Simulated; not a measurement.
Start from KNbO$_{3}$ (space group P4mm, No. 99).

```cif
data_KNbO3
_chemical_formula_sum 'Nb1 K1 O3'
_space_group_name_H-M_alt 'P 1'
_space_group_IT_number 1
_cell_length_a 3.99268
_cell_length_b 3.99268
_cell_length_c 4.22274
_cell_angle_alpha 90.000
_cell_angle_beta 90.000
_cell_angle_gamma 90.000
loop_
_space_group_symop_operation_xyz
  'x, y, z'
loop_
_atom_site_label
_atom_site_type_symbol
_atom_site_fract_x
_atom_site_fract_y
_atom_site_fract_z
_atom_site_occupancy
Nb1 Nb 0.50000 0.50000 0.45861 1
K1 K 0.00000 0.00000 0.94096 1
O1 O 0.50000 0.50000 0.89285 1
O2 O 0.50000 0.00000 0.40679 1
O3 O 0.00000 0.50000 0.40679 1
```

The values are results of PBE, scalar-relativistic without spin-orbit coupling, not measurements.

One change was made to it. Results:

| quantity | base | after |
|---|---|---|
| c/a ratio | 1.058 | 1.013 |
| density | 4.44 g/cm³ | 5.70 g/cm³ |

Task: Name the change that was made.
A. pressure 60 GPa
B. pressure −1 GPa
C. pressure 1.8 GPa
D. pressure 18 GPa

Result: A, pressure 60 GPa. For comparison, the density in the other runs: pressure −1 GPa gives 4.32 g/cm³; pressure 18 GPa gives 4.98 g/cm³; pressure 1.8 GPa gives 4.54 g/cm³.

Load acts through the strain it causes; cell and atoms are relaxed under it. Whether these cells are dynamically stable was not tested. No other phases were tried under pressure. This is not the structure that KNbO3 has at room temperature and ambient pressure.
